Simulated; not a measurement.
```
CELL_PARAMETERS angstrom
      0.00000     4.28518     4.28885
      4.28885     0.00000     4.28885
      4.28885     4.28518     0.00000
ATOMIC_POSITIONS crystal
  Ti 0.00000 0.00000 0.00000
  Ti 0.00000 0.00000 0.50000
  Ti 0.00000 0.50000 0.00000
  Ti 0.00000 0.50000 0.50000
  Ti 0.50000 0.00000 0.00000
  Ti 0.50000 0.00000 0.50000
  Ti 0.50000 0.50000 0.00000
  Ti 0.50000 0.50000 0.50000
  N  0.25000 0.25000 0.25000
  C  0.25000 0.25000 0.75000
  N  0.25000 0.75000 0.25000
  C  0.25000 0.75000 0.75000
  C  0.75000 0.25000 0.25000
  N  0.75000 0.25000 0.75000
  C  0.75000 0.75000 0.25000
  N  0.75000 0.75000 0.75000
```

Computed with PBE (plane waves to 420 eV, PAW). Spin–orbit coupling is left out; the runs are not spin-polarised. Its k-point mesh 5×5×5, Fermi–Dirac width 0.05 eV.

**Question.** Give the composition and order of this alloy cell, and its volume and bond lengths.

**Answer.** A 16-atom cell of Ti(N,C) started in the rock salt structure, site fractions N 0.500, C 0.500, short-range order -0.33 among the nearest mixed sites of the first mixed sublattice (0 is random, a negative value favours unlike neighbours), space group P4/mmm at the end, an ordered arrangement that its symmetry holds.
volume per atom: 9.85 Å³
N–Ti bonds (within 1.22 times the sum of covalent radii): 2.144 Å on average, from 2.143 to 2.144 (24)
C–Ti bonds (within 1.22 times the sum of covalent radii): 2.144 Å on average, from 2.143 to 2.144 (24)
